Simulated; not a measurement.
Start of a relaxation of a zigzag MoS2 nanoribbon, N = 6, bare edges:

```yaml
crystal:
  lattice:
    - [26.00000, 0.00000, 0.00000]
    - [0.00000, 14.50000, 0.00000]
    - [0.00000, 0.00000, 3.18000]
  atoms:
    - { symbol: S, position: [0.21754, 0.39264, 0.00000], spin: -0.4 }
    - { symbol: S, position: [0.21754, 0.60736, 0.00000], spin: -0.4 }
    - { symbol: Mo, position: [0.25285, 0.50000, 0.50000], spin: -0.4 }
    - { symbol: S, position: [0.32346, 0.39264, 0.50000] }
    - { symbol: S, position: [0.32346, 0.60736, 0.50000] }
    - { symbol: Mo, position: [0.35877, 0.50000, 0.00000] }
    - { symbol: S, position: [0.42938, 0.39264, 0.00000] }
    - { symbol: S, position: [0.42938, 0.60736, 0.00000] }
    - { symbol: Mo, position: [0.46469, 0.50000, 0.50000] }
    - { symbol: S, position: [0.53531, 0.39264, 0.50000] }
    - { symbol: S, position: [0.53531, 0.60736, 0.50000] }
    - { symbol: Mo, position: [0.57062, 0.50000, 0.00000] }
    - { symbol: S, position: [0.64123, 0.39264, 0.00000] }
    - { symbol: S, position: [0.64123, 0.60736, 0.00000] }
    - { symbol: Mo, position: [0.67654, 0.50000, 0.50000] }
    - { symbol: S, position: [0.74715, 0.39264, 0.50000], spin: 0.4 }
    - { symbol: S, position: [0.74715, 0.60736, 0.50000], spin: 0.4 }
    - { symbol: Mo, position: [0.78246, 0.50000, 0.00000], spin: 0.4 }
```

The numbers are results of PBE (plane waves to 420 eV, PAW), not measurements. Mesh 1×1×20. Collinear spin, started with opposed moments. Isolated but for its images some 11 Å away. An idealised model, cut from the flat sheet. Values not marked SOC lack spin–orbit coupling. No Hubbard term is applied. Fermi–Dirac width 0.05 eV. The two edges differ, and the field of the images 11 Å away isn't corrected. Atoms and the period are free.

Question: What does it relax into, and how much energy is released?

Answer: The free energy falls by 0.181 eV a period.

```yaml
crystal:
  lattice:
    - [26.00000, 0.00000, 0.00000]
    - [0.00000, 14.50000, 0.00000]
    - [0.00000, 0.00000, 3.15235]
  atoms:
    - { symbol: S, position: [0.21413, 0.39745, 0.00000] }
    - { symbol: S, position: [0.21413, 0.60255, 0.00000] }
    - { symbol: Mo, position: [0.25247, 0.50000, 0.50000] }
    - { symbol: S, position: [0.32290, 0.39167, 0.50000] }
    - { symbol: S, position: [0.32290, 0.60833, 0.50000] }
    - { symbol: Mo, position: [0.35862, 0.50000, 0.00000] }
    - { symbol: S, position: [0.42927, 0.39191, 0.00000] }
    - { symbol: S, position: [0.42927, 0.60809, 0.00000] }
    - { symbol: Mo, position: [0.46498, 0.50000, 0.50000] }
    - { symbol: S, position: [0.53572, 0.39201, 0.50000] }
    - { symbol: S, position: [0.53572, 0.60799, 0.50000] }
    - { symbol: Mo, position: [0.57143, 0.50000, 0.00000] }
    - { symbol: S, position: [0.64230, 0.39237, 0.00000] }
    - { symbol: S, position: [0.64230, 0.60763, 0.00000] }
    - { symbol: Mo, position: [0.67824, 0.50000, 0.50000] }
    - { symbol: S, position: [0.75026, 0.38975, 0.50000] }
    - { symbol: S, position: [0.75026, 0.61025, 0.50000] }
    - { symbol: Mo, position: [0.77918, 0.50000, 0.00000] }
```
